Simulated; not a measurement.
Take ZnGeP2 in the chalcopyrite structure (space group I-42d, No. 122) as the base.

```
ZnGeP2
1.0
   -2.68698     2.68698     5.31275
    2.68698    -2.68698     5.31275
    2.68698     2.68698    -5.31275
Zn Ge P
2 2 4
Direct
  0.00000   0.00000   0.00000
  0.75000   0.25000   0.50000
  0.50000   0.50000   0.00000
  0.25000   0.75000   0.50000
  0.87500   0.87461   0.49961
  0.12539   0.62500   0.00039
  0.37500   0.37539   0.50039
  0.62461   0.12500   0.99961
```

Cartesian axes are those of the cell as printed.

The values are results of LDA, spin-orbit coupling left out, not measurements.

It is then changed as follows: a pure shear with ε_xz = ε_zx = 0.0040, atoms relaxed at fixed cell.

Question: Predict the stress tensor and what it implies for the stiffness.

Answer: Stress of the strained cell less that of the base (GPa, compression positive):
```
   0.00    0.00   -0.56
   0.00    0.00    0.00
  -0.56    0.00    0.00
```

Then −Δσ/γ with γ = 2ε = 0.0080 gives relaxed-ion elastic constants: C55 ≈ 70 GPa.

Whether these cells are dynamically stable was not tested.
